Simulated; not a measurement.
Start from CsPbF$_{3}$ in the cubic perovskite structure (space group Pm-3m, No. 221; a = 4.8142 Å).

Levels (PAW): PBEsol (420 eV, no spin-orbit coupling); HSE06 (420 eV, no spin-orbit coupling).

Its gap is 2.62 eV with PBEsol and 3.75 eV with HSE06.

One thing is altered: a hydrostatic pressure of 10 GPa.

With PBEsol the gap becomes 1.79 eV.

Q: If the HSE06 correction stayed the same, what would the HSE06 gap be, and what does the HSE06 run give?

A: A rigid correction of +1.13 eV gives 2.92 eV. The HSE06 run gives 2.81 eV, so the correction itself changes by -0.11 eV.

Single points use the geometry relaxed with PBEsol. HSE06 was sampled on its mesh, a few special points and the semilocal edge points, so its gap is an upper bound. Spin-orbit coupling, missing from the scalar runs, can matter with Pb. Load acts through the strain it causes; cell and atoms are relaxed under it. Stability against distortions was not tested. Competing high-pressure phases were not computed. Many cubic perovskites are stable only at high temperature; tilts and polar distortions were not tested.
